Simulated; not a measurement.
Step 4 of a relaxation of a melt-quenched model of amorphous Si24O48Cu2. It is a model cell: composition and starting density were chosen by hand, and all elements were melted together.

```
CuO24Si12
1.0
   10.35593     0.00000     0.00000
    0.00000    10.35593     0.00000
    0.00000     0.00000    10.35593
Si O Cu
24 48 2
Cartesian
  4.39949   7.92849   9.06110
  2.96738   7.55531   3.37017
  2.13109   9.76301   8.38887
  4.12262   5.05259   2.29542
  8.81421   3.92281   8.66899
  9.08604   1.70659   5.90718
  9.75647   9.55405   7.04419
  6.27720   1.09571   5.80765
  1.07927   4.72180   7.48355
  7.20159   4.35663   2.69052
  3.34572   5.23662   9.67874
  5.15388   5.58568   7.37555
  3.53766   1.55635   9.73054
  8.42964   7.95865   4.75034
  0.14357   8.83331   2.96936
  9.16971   6.62853   7.33214
  6.94037   3.80912   5.72334
  1.04572   2.04863   0.89322
  9.14250   3.79540   1.44854
  2.94641   5.19733   5.10502
  0.59064  10.09841   0.61241
  5.54470  10.07353   0.62681
  6.39433   1.66630   8.86826
  5.59958   9.27829   3.77937
  9.25199   3.97897  10.21905
  8.41955   6.71561   5.86710
  8.36423   3.20071   6.25094
  3.86634   6.64124   2.35014
  0.05686   1.84767   5.08688
  5.71875   4.71222   2.12556
  4.08896   0.45536   0.47086
  2.71538   0.92980   8.45176
  9.22116   9.12066   5.59251
  2.41435   2.49881   0.10871
  5.37722   0.12950   4.87523
  1.67033   8.12262   2.62856
  1.02106   9.47883   7.23455
  3.47675   4.63218   0.83418
  7.11315   4.52856   4.29166
  9.38409   7.64875   3.48346
  4.89055   2.29154   9.17047
 10.00009   9.01107   1.31460
  4.13218   8.58355   3.89108
  6.65384   0.61502  10.13300
  8.46051   5.52190   8.31552
  4.61087   4.83358   8.70402
  0.29755   3.20852   1.78571
  7.77143   0.98396   5.18263
  1.49286   9.34625   9.82909
  9.25017   0.72309   7.30937
 10.34146   1.16692  10.28816
  1.90099   4.38351   6.08944
 10.25823   3.64023   7.88070
  7.83407   2.93274   2.06542
  3.43803   6.86448   9.79733
  6.49083   4.90513   6.83096
  4.16805   5.62508   6.11074
  8.53330   5.19717   2.12370
  5.77863   2.65637   5.64267
  7.52813   2.85247   8.73053
  9.09589   8.23891   7.99883
  3.47814   8.86585   8.12951
  1.48545   0.68630   1.72343
  5.45405   7.16056   7.96803
  6.88359   8.35368   4.29329
  5.41149   8.65149  10.11934
  2.36841   6.62498   4.59501
  2.02344   4.81357   8.82549
  6.27077   0.79642   7.45003
  0.38076   6.20105   7.23017
  5.87591   9.77219   2.20199
  3.49542   4.41760   3.71835
  7.16175   8.08742   8.11752
  0.36543   0.39116   3.97022
```

All values below come from PBE, scalar-relativistic without spin-orbit coupling (plane waves to 420 eV, PAW). Sampling: the zone centre alone; Fermi-Dirac width 0.02 eV; no spin polarisation.

Task: Give the forces on the atoms.

Result: 
```csv
atom,Fx,Fy,Fz
Si1,0.04,-0.04,0.05
Si2,0.16,-0.02,0.11
Si3,0.08,-0.01,0.09
Si4,0.03,-0.06,-0.11
Si5,-0.03,-0.06,0.03
Si6,-0.26,-0.10,0.12
Si7,0.09,0.02,0.22
Si8,-0.07,0.07,0.10
Si9,0.00,-0.07,0.07
Si10,0.01,0.05,0.00
Si11,0.00,-0.14,0.04
Si12,0.06,-0.02,0.07
Si13,-0.01,0.08,0.04
Si14,-0.07,-0.14,-0.14
Si15,0.21,-0.27,-0.48
Si16,-0.01,-0.09,0.03
Si17,-0.02,0.08,0.01
Si18,0.01,0.11,0.12
Si19,0.16,-0.04,-0.07
Si20,0.05,-0.11,0.00
Si21,0.06,0.15,-0.04
Si22,-0.02,0.00,-0.04
Si23,-0.03,0.04,-0.04
Si24,-0.02,0.03,-0.08
O25,-0.11,0.06,-0.01
O26,0.03,0.10,-0.02
O27,0.09,-0.07,0.02
O28,0.03,0.09,0.11
O29,0.18,0.40,-0.01
O30,-0.02,-0.08,0.01
O31,0.01,-0.04,-0.06
O32,0.03,-0.08,-0.04
O33,-0.24,-0.08,0.10
O34,-0.02,0.06,-0.08
O35,0.09,-0.05,-0.01
O36,-0.31,0.12,-0.04
O37,-0.07,-0.04,-0.06
O38,0.00,0.02,0.05
O39,0.00,-0.07,0.03
O40,0.14,0.20,0.00
O41,0.02,-0.04,-0.02
O42,0.01,0.14,0.31
O43,-0.06,0.00,0.01
O44,0.05,-0.01,0.00
O45,0.00,0.02,-0.03
O46,-0.05,0.08,-0.01
O47,-0.03,-0.04,-0.02
O48,0.09,0.05,-0.02
O49,-0.04,-0.04,0.01
O50,0.01,0.05,-0.14
O51,-0.02,-0.05,0.04
O52,-0.02,0.06,0.00
O53,0.00,0.03,-0.02
O54,0.00,-0.06,0.00
O55,0.01,0.02,0.01
O56,0.05,0.01,-0.04
O57,-0.05,0.06,0.01
O58,0.00,-0.01,0.01
O59,0.01,-0.03,0.00
O60,0.00,0.01,0.02
O61,0.02,0.01,-0.15
O62,-0.05,0.00,-0.10
O63,0.06,-0.37,-0.24
O64,-0.07,0.01,0.01
O65,0.03,0.02,0.05
O66,0.03,0.07,-0.04
O67,0.02,0.10,-0.03
O68,-0.03,0.13,-0.05
O69,0.01,-0.03,-0.03
O70,0.01,0.07,-0.03
O71,-0.01,-0.01,0.06
O72,0.01,0.05,0.03
Cu73,-0.01,-0.08,0.07
Cu74,-0.24,-0.23,0.26
```
(forces in eV/Å)
